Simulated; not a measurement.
Structure of amorphous Al50O75 on 4H silicon carbide (0001) (periodic cell): The first 96 atoms are the crystal; the cell repeats, so the film has two interfaces. The lateral cell is the crystal's; the film's thickness and make-up were set by hand, and it can trade atoms with the crystal's faces. Levels at the Fermi energy are partly filled.

The film was packed at random, melted and quenched on the CHGNet potential while the crystal's atoms were held, annealed with the faces free, and all was then relaxed with DFT. O atoms were pushed apart under 1.9 Å during the dynamics, to hinder bonds among them. The hot cell started wider than the set density and was brought back towards it in steps. It is the lowest in DFT energy of 8 quenches. It is a model cell: composition and starting density were chosen by hand. No dispersion term was used.

```
CELL_PARAMETERS angstrom
      9.28226     0.00000     0.00000
      0.00000    10.71824     0.00000
      0.00000     0.00000    24.56444
ATOMIC_POSITIONS crystal
  C  0.00770 0.16514 0.01378
  C  0.17684 0.42068 0.01024
  C  0.00338 0.66652 0.01301
  C  0.17369 0.91377 0.01272
  C  0.33929 0.17064 0.01151
  C  0.51161 0.41878 0.01882
  C  0.33534 0.65968 0.01569
  C  0.50344 0.91422 0.01223
  C  0.67100 0.16411 0.01501
  C  0.83884 0.41741 0.01607
  C  0.67142 0.66482 0.01538
  C  0.83973 0.91393 0.01524
  C  0.00618 0.00079 0.11655
  C  0.17276 0.25328 0.11552
  C  0.00773 0.50251 0.11659
  C  0.17185 0.75147 0.11729
  C  0.33914 0.00270 0.11521
  C  0.50618 0.25104 0.11746
  C  0.33988 0.50141 0.11911
  C  0.50374 0.75175 0.11671
  C  0.67210 0.99974 0.11663
  C  0.83930 0.25006 0.11637
  C  0.67391 0.50227 0.11961
  C  0.83967 0.75142 0.11762
  C  0.17060 0.08680 0.21860
  C  0.00537 0.33705 0.21924
  C  0.17287 0.58790 0.22140
  C  0.00594 0.83767 0.22137
  C  0.50869 0.08516 0.21992
  C  0.34016 0.33898 0.21969
  C  0.50668 0.58831 0.22109
  C  0.33903 0.83828 0.22031
  C  0.83907 0.08614 0.22076
  C  0.67350 0.33674 0.22065
  C  0.84038 0.58863 0.22081
  C  0.67308 0.83658 0.22139
  C  0.00763 0.00812 0.32361
  C  0.16917 0.25977 0.32173
  C  0.00293 0.50508 0.32224
  C  0.17229 0.75645 0.32495
  C  0.33685 0.00083 0.32501
  C  0.51232 0.25941 0.32413
  C  0.34135 0.50418 0.32308
  C  0.50625 0.75514 0.32541
  C  0.67134 0.00498 0.32581
  C  0.84029 0.25428 0.32472
  C  0.67514 0.50775 0.32319
  C  0.84080 0.75837 0.32701
  Si 0.00596 0.99807 0.03799
  Si 0.17207 0.25480 0.03567
  Si 0.00454 0.49768 0.03547
  Si 0.16924 0.74827 0.03867
  Si 0.33876 0.00096 0.03540
  Si 0.50802 0.25088 0.03873
  Si 0.34091 0.49613 0.04190
  Si 0.50838 0.74590 0.03642
  Si 0.67225 0.99729 0.03782
  Si 0.83915 0.25323 0.03585
  Si 0.68016 0.50315 0.04006
  Si 0.83416 0.74711 0.03786
  Si 0.17211 0.08614 0.13963
  Si 0.00492 0.33584 0.14003
  Si 0.17229 0.58510 0.14182
  Si 0.00504 0.83513 0.14170
  Si 0.50658 0.08428 0.14072
  Si 0.33955 0.33495 0.14133
  Si 0.50733 0.58598 0.14179
  Si 0.33882 0.83601 0.14071
  Si 0.83894 0.08485 0.14070
  Si 0.67436 0.33532 0.14133
  Si 0.84088 0.58562 0.14162
  Si 0.67216 0.83389 0.14120
  Si 0.00668 0.00478 0.24412
  Si 0.17428 0.25350 0.24229
  Si 0.00512 0.50353 0.24332
  Si 0.17288 0.75542 0.24464
  Si 0.33831 0.00748 0.24386
  Si 0.50477 0.25265 0.24359
  Si 0.34058 0.50433 0.24338
  Si 0.50562 0.75478 0.24396
  Si 0.67302 0.00327 0.24470
  Si 0.83993 0.25333 0.24345
  Si 0.67400 0.50455 0.24332
  Si 0.84005 0.75413 0.24566
  Si 0.01075 0.17532 0.34581
  Si 0.16998 0.42395 0.34239
  Si 0.00705 0.67014 0.34726
  Si 0.17021 0.92313 0.34804
  Si 0.34026 0.17325 0.32054
  Si 0.51145 0.42386 0.34663
  Si 0.33788 0.67030 0.34456
  Si 0.50309 0.92225 0.34609
  Si 0.67226 0.17238 0.34595
  Si 0.83820 0.42158 0.34651
  Si 0.67501 0.67293 0.34639
  Si 0.84202 0.92709 0.35037
  Al 0.01291 0.47143 0.82573
  Al 0.00548 0.18075 0.66511
  Al 0.55216 0.43812 0.94215
  Al 0.33623 0.01538 0.44883
  Al 0.97943 0.00700 0.75449
  Al 0.49644 0.75388 0.44186
  Al 0.79517 0.39725 0.67470
  Al 0.33439 0.21836 0.93310
  Al 0.84597 0.24986 0.44250
  Al 0.98263 0.65553 0.48195
  Al 0.16347 0.64139 0.59504
  Al 0.49180 0.85572 0.67609
  Al 0.45350 0.43384 0.54080
  Al 0.29134 0.07237 0.72577
  Al 0.69043 0.51829 0.45870
  Al 0.83708 0.90311 0.93509
  Al 0.21500 0.78475 0.72582
  Al 0.19522 0.28811 0.45256
  Al 0.74197 0.04425 0.64688
  Al 0.99926 0.16033 0.55188
  Al 0.86299 0.54444 0.57867
  Al 0.67049 0.68119 0.87297
  Al 0.16534 0.89209 0.93251
  Al 0.39545 0.57849 0.66788
  Al 0.97711 0.65380 0.93392
  Al 0.14563 0.21394 0.82299
  Al 0.65941 0.62842 0.74032
  Al 0.17804 0.68090 0.83923
  Al 0.84199 0.24523 0.75801
  Al 0.24324 0.55018 0.45617
  Al 0.81346 0.74144 0.64533
  Al 0.50784 0.91209 0.93221
  Al 0.47510 0.14732 0.82417
  Al 0.99146 0.86211 0.57004
  Al 0.35081 0.87543 0.55524
  Al 0.40940 0.87002 0.83429
  Al 0.99638 0.93627 0.46249
  Al 0.01057 0.13997 0.93482
  Al 0.66525 0.15208 0.93564
  Al 0.22814 0.49450 0.93203
  Al 0.76606 0.28010 0.85770
  Al 0.71880 0.25303 0.56679
  Al 0.53818 0.68268 0.56486
  Al 0.17673 0.34728 0.57494
  Al 0.88968 0.76389 0.77580
  Al 0.45720 0.26286 0.64319
  Al 0.68600 0.00850 0.76613
  Al 0.44158 0.46888 0.84032
  Al 0.52073 0.26976 0.44922
  Al 0.51409 0.36742 0.74305
  O  0.45761 0.31237 0.80774
  O  0.94085 0.80506 0.50302
  O  0.51029 0.69625 0.69773
  O  0.48352 0.83424 0.60511
  O  0.02289 0.00792 0.52830
  O  0.86834 0.14669 0.60987
  O  0.73583 0.67715 0.80457
  O  0.83985 0.21446 0.51239
  O  0.67244 0.18615 0.41810
  O  0.94746 0.31504 0.69999
  O  0.98489 0.14960 0.79457
  O  0.84998 0.54977 0.50504
  O  0.56690 0.55306 0.51372
  O  0.85025 0.18119 0.90303
  O  0.64411 0.31487 0.90824
  O  0.10756 0.27290 0.51439
  O  0.34816 0.66018 0.41632
  O  0.11813 0.21189 0.60938
  O  0.83548 0.92568 0.79300
  O  0.14456 0.36851 0.80492
  O  0.70725 0.65822 0.59575
  O  0.02601 0.65651 0.41414
  O  0.52473 0.52089 0.77240
  O  0.02013 0.19802 0.41706
  O  0.15370 0.62349 0.51075
  O  0.85464 0.94772 0.41704
  O  0.00473 0.97694 0.91404
  O  0.77128 0.54886 0.69141
  O  0.45640 0.77232 0.51041
  O  0.10967 0.07500 0.70386
  O  0.58229 0.30975 0.51612
  O  0.35157 0.18645 0.43911
  O  0.28781 0.55798 0.85599
  O  0.68083 0.30866 0.71784
  O  0.03432 0.51310 0.89817
  O  0.18312 0.81640 0.58091
  O  0.53303 0.42065 0.41688
  O  0.61719 0.97078 0.69429
  O  0.04749 0.84880 0.74340
  O  0.07964 0.48278 0.59343
  O  0.02372 0.63392 0.79850
  O  0.78317 0.76499 0.71387
  O  0.67915 0.98567 0.91584
  O  0.37187 0.38058 0.91174
  O  0.32440 0.63219 0.95720
  O  0.78030 0.39669 0.60067
  O  0.32733 0.91255 0.70344
  O  0.44852 0.42062 0.67768
  O  0.82552 0.74249 0.90711
  O  0.51312 0.98404 0.79812
  O  0.16986 0.42660 0.41201
  O  0.40274 0.18859 0.70145
  O  0.65590 0.66627 0.41922
  O  0.22606 0.65906 0.67546
  O  0.47886 0.91499 0.41766
  O  0.47472 0.13493 0.89695
  O  0.84217 0.90188 0.61795
  O  0.38674 0.58432 0.59247
  O  0.96771 0.68847 0.60408
  O  0.16792 0.94555 0.42163
  O  0.32773 0.92643 0.89602
  O  0.60523 0.17190 0.61524
  O  0.28532 0.11178 0.79714
  O  0.82025 0.41144 0.41863
  O  0.58211 0.53789 0.88401
  O  0.36523 0.32873 0.58700
  O  0.34110 0.00920 0.51805
  O  0.28951 0.77583 0.79497
  O  0.85124 0.37794 0.81089
  O  0.68916 0.16590 0.80405
  O  0.83599 0.08939 0.71223
  O  0.53555 0.79464 0.87675
  O  0.31596 0.41805 0.49169
  O  0.16459 0.19505 0.89636
  O  0.10946 0.75377 0.89752
```

All values below come from PBE, scalar-relativistic without spin-orbit coupling (plane waves to 420 eV, PAW). Sampling: a 3×2×1 Γ-centred mesh; Fermi-Dirac width 0.05 eV; no spin polarisation. On the 2D mesh stress components reach 1.6 GPa and force components 0.13 eV/Å. The crystal spans z = 0.3 to 8.6 Å (c = 24.6 Å).

The crystal's two faces differ, so a field can run across the layers.

The quench (nominally 700 K/ps over its main leg) was far faster than any real one, so the model tends to hold more defects than a real film. A cell of this size samples the disorder only roughly.

log10 of the states by slice (weights in the atoms' Voronoi cells, binned by the atoms' height, so slices without atoms are blank; states per eV and 1 Å slice, plus 0.01; Gaussian width 0.15 eV), x = z in Å, y = E - EF in eV:

```
|%+#% %% @ %##*%######*## |
|%+#% %% @ %##*####*##+## |
|%=## #% @ %##*#*#****+*# |
|#=## #% @ %##*#*#****+** |
|#=## ## @ ###*#*#****=** |
|#=## ## % #**+#***+**=** |
|#=*# *# % #**+***++++=++ |
|*:+* *# % #**+***++++-== |
|*-*# ## % #**=++++=+=-== |
|+:+* ## % #*+=++++===:-- |
|-.== *# % #*+=+++===-::. |
|: -- +* # *++=+++=---.:. |
|: -: +* # +++=+===--:... |
|: :: =+ * +==-===-::: .  |
|*:=- ++ * =--:---::...:: |
|%=*= ++ # =::.:::.....=- |
|%=*= == + :.        .:== |
|#=+- -: - .          .-= |
|%=+- :. .            .-+ |
|%+*= -: :            .-* |
|%+#+ +- - .         ..=* |
|@+%* *+ = :        .::*# |
|@+@# #+ + :.       .::*# |
|@+@# #* + :.       .::*# |
|@+@# %* + :        .-:*# |
|@+%# %* * -.     . -*+** |
|@+@# %# # =..    -.=#*#* |
|@+@% @# % +::  .:*:+*+%* |
|@+@% @% @ *:: .:=%-*#*%* |
|@+@% @% @ *-- -:-*-#%#@* |
|@+@% @% @ #-+:*=+%+%%#@* |
|@+%% @% @ #=%=#+*%*%%#@* |
|@+%% @% @ #=%+##*@#@%#@# |
|@+%% @% @ %+@+%%#@#@%#@# |
|%+%# %% @ %+@*%@#@#@%#@# |
|%+%# %% @ %+@*%@%@#@%#@# |
|%+%# %% @ @+@#%@%@#@%#@# |
|%+%# %% @ @+@#%@%@#@%#@# |
|%+%# %# @ @*@#%@%@#@%#@# |
```
Scale: ten equal steps from -2.000 (start of ' ') to 1.201 (end of '@'), in the order ' .:-=+*#%@'; x runs from 0.491 to 24.1, y from -6.00 (bottom) to 3.50 (top).

The film has filled gap states; no band offsets are read from this model.
